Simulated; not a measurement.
Input and output of a self-consistent single point for CaCd2P2 (P-3m1, 5 atoms in the cell) (unnamed code)

Computed with PBEsol, default PAW files made with PBE (plane waves; the unnamed code).

Input:

Unnamed-code input:
```yaml
# Ca(CdP)2
crystal:
  lattice:
    - [4.22043600, 0.00000000, 0.00000000]
    - [-2.11021800, 3.65500500, 0.00000000]
    - [0.00000000, 0.00000000, 7.30145600]
  atoms:
    - { symbol: Ca, position: [0.00000000, 0.00000000, 0.00000000] }
    - { symbol: Cd, position: [0.33333300, 0.66666700, 0.63000000] }
    - { symbol: Cd, position: [0.66666700, 0.33333300, 0.37000000] }
    - { symbol: P, position: [0.33333300, 0.66666700, 0.26000000] }
    - { symbol: P, position: [0.66666700, 0.33333300, 0.74000000] }
basis:
  ecutwfc: 30.9 Ry
kpoints:
  mp_grid: { grid: [7, 7, 4] }
hamiltonian:
  xc: pbesol
  pseudopotentials: { kind: paw }
scf:
  occupations: { method: gaussian, width: 0.0037 Ry }
output:
  forces: true
  eigenvalues: true
  stress: true
```

The program printed (abridged):

```
WARN the atoms were moved onto the symmetric positions of the space group found under crystal.symmetry.tolerance 1.0e-5 (fractional …
WARN dft: RAYON_NUM_THREADS=1 ignored (pool sized by the plan → 1); use --threads N
Pseudopotentials: kind: paw
Pseudopotential: Ca, paw, valence charge 10
Pseudopotential: Cd, paw, valence charge 20
Pseudopotential: P, paw, valence charge 5
Crystal: 5 atoms, lattice volume = 112.630 Å³
Basis set: ecut = 420.4159175005146 eV, 2251 PW (Γ), exchange–correlation on 60×60×100 points (8 copies of the dense FFT grid, shifted against one another)
Bands: 36, of which v1, the nominal top of the filled ones, is band 30 counted from 1 (29 counted from 0)
Symmetry: 12 space group operations
Space group: P-3m1 (ITA 164), of the structure as read, at distance tolerance 4.8e-5 Å
k-points: 28 of 196
PAW frozen core: Ca, regenerated for the run's functional, and the local potential with it
PAW frozen core: Cd, regenerated for the run's functional, and the local potential with it
PAW frozen core: P, regenerated for the run's functional, and the local potential with it
Initial density: superposition of atomic densities (neutral atoms: chi_scale 0, normalization atom), corrected by the library's trained network
Initial wavefunctions: pseudopotential atomic-orbital guess
Eigensolver: davidson
Functional: x = pbesol(κ = 0.804, μ = 0.12345679012345678), c = pbesol(β = 0.046)
SCF iter   1: F=—  HF=-19644.743380 eV  |F-HF|=—  |Δ(HF+E_count)|=         —  Δρ=5.47e-3  dr2=4.89e-2  ethr=1.77e-3  ⟨swp⟩=9.3  Hψ=4915  notcnv=0
all-band conjugate gradients solve this SCF's bands
preconditioner: auto → Resta (q_TF=auto, 2.456 Å⁻¹)
SCF iter   2: F=—  HF=-19644.730409 eV  |F-HF|=—  |Δ(HF+E_count)|=   1.30e-2  Δρ=2.24e-3  dr2=9.26e-3  ethr=8.15e-5  ⟨swp⟩=2.8  Hψ=1813  notcnv=0  defer=33
SCF iter   3: F=—  HF=-19644.728012 eV  |F-HF|=—  |Δ(HF+E_count)|=   2.40e-3  Δρ=5.08e-4  dr2=3.47e-4  ethr=1.54e-5  ⟨swp⟩=2.0  Hψ=1458  notcnv=0  defer=33
SCF iter   4: F=—  HF=-19644.728040 eV  |F-HF|=—  |Δ(HF+E_count)|=   2.71e-5  Δρ=2.03e-4  dr2=5.73e-5  ethr=5.79e-7  ⟨swp⟩=2.1  Hψ=1436  notcnv=0  defer=33
SCF iter   5: F=—  HF=-19644.728050 eV  |F-HF|=—  |Δ(HF+E_count)|=   1.04e-5  Δρ=4.63e-5  dr2=3.29e-6  ethr=9.56e-8  ⟨swp⟩=2.8  Hψ=1701  notcnv=0  defer=33
SCF iter   6: F=—  HF=-19644.728052 eV  |F-HF|=—  |Δ(HF+E_count)|=   2.05e-6  Δρ=1.33e-5  dr2=5.38e-7  ethr=5.48e-9  ⟨swp⟩=2.1  Hψ=1473  notcnv=0  defer=33
SCF iter   7: F=-19644.728052 eV  HF=-19644.728052 eV  |F-HF|=9.93e-9  |Δ(HF+E_count)|=   1.03e-7  Δρ=5.52e-6  dr2=5.47e-8  ethr=1.67e-10  ⟨swp⟩=10.8  Hψ=4562  notcnv=0
SCF 1 converged in 7 iterations: F = -19644.728052 eV  dr2 = 5.47e-8
SCF converged after 7 iterations
Free energy (F): -19644.728052 eV
Harris-Foulkes:  -19644.728052 eV  (|F-HF|=9.93e-9)
Internal energy: -19644.728052 eV  (E = F + TS)
E sigma→0 (E₀):  -19644.728052 eV
Fermi energy:    9.999334 eV
--- Per-component energies (eV) ---
  E_band       = -1058.060326
  E_kinetic    = 1427.015456
  E_local      = -9083.301662  (includes V_loc(G=0)·N_el)
  E_nonlocal   = 204.106036
  E_hartree    = 4142.690127
  E_xc         = -610.150571
  E_vxc        = -735.675745  (∫ρ·V_xc dr)
  E_paw        = -9970.545288  (= ΣΔE_a)
  E_vpaw       = -1155.601554  (= ΣTr[D̂ρ^β])
  E_aug_tail   = 0.000023  (compensation charges beyond the density's cutoff)
  E_ewald      = -5755.437079
  E_core_change = 0.894906  (= ΣΔE_core)
  E_smearing   = -0.000000  (= −TS)
  E_closure    = -0.000000  (closes the sum)
  Σ components = -19644.728052   (vs F -19644.728052, Δ=0.00e0)
--- Forces (eV/Å), atoms counted from 1 ---
  atom   1  Ca     0.00000000     0.00000000     0.00000000
  atom   2  Cd    -0.00000000    -0.00000000     0.24638282
  atom   3  Cd    -0.00000000     0.00000000    -0.24638282
  atom   4  P      0.00000000    -0.00000000    -0.87489101
  atom   5  P      0.00000000     0.00000000     0.87489101
  max |Σ_I F_I| component: 1.11e-16 eV/Å
--- Stress (GPa, compression-positive) ---
        0.585619       0.000000      -0.000000
        0.000000       0.585619      -0.000000
       -0.000000      -0.000000      -2.290679
  P = ⅓ Tr σ = -0.3731 GPa (-3.731 kbar)
  The stress holds the Pulay correction. Without it, at fixed plane waves, as pw.x and ABINIT print it: P = -0.4002 GPa
--- Band table (eV; the first three rows and the last of 28) ---
  k-point 0: bands = ["-92.9270", "-92.9252", "-54.0278", "-54.0200", "-54.0200", "-54.0166", "-54.0111", "-54.0111", "-31.4702", "-12.5730", "-12.5263", "-12.5263", "-1.7319", "-1.2014", "0.5327", "0.5327", "0.5789", "0.5789", "0.9947", "0.9947", [...]
  k-point 1: bands = ["-92.9270", "-92.9252", "-54.0277", "-54.0200", "-54.0200", "-54.0166", "-54.0111", "-54.0111", "-31.4702", "-12.5731", "-12.5263", "-12.5263", "-1.6569", "-1.2574", "0.5307", "0.5307", "0.5803", "0.5803", "0.9971", "0.9971", [...]
  k-point 2: bands = ["-92.9270", "-92.9252", "-54.0277", "-54.0200", "-54.0200", "-54.0166", "-54.0111", "-54.0111", "-31.4702", "-12.5732", "-12.5263", "-12.5263", "-1.5374", "-1.3579", "0.5288", "0.5288", "0.5817", "0.5817", "0.9994", "0.9994", [...]
  k-point 27: bands = ["-92.9263", "-92.9259", "-54.0265", "-54.0256", "-54.0214", "-54.0123", "-54.0114", "-54.0101", "-31.4664", "-12.5732", "-12.5593", "-12.5577", "-1.0485", "-1.0231", "0.6621", "0.7807", "0.7958", "0.9003", "0.9317", "1.0242", [...]
```

The run converged in 7 iterations.

The starting cell was generated: these elements placed on a structure prototype, without a prior relaxation; it need not be a known phase or ordering of this composition. Its lattice was rescaled by a random factor within 2.5 % of one. The unnamed code's pressure includes its estimate of the finite-basis (Pulay) stress.
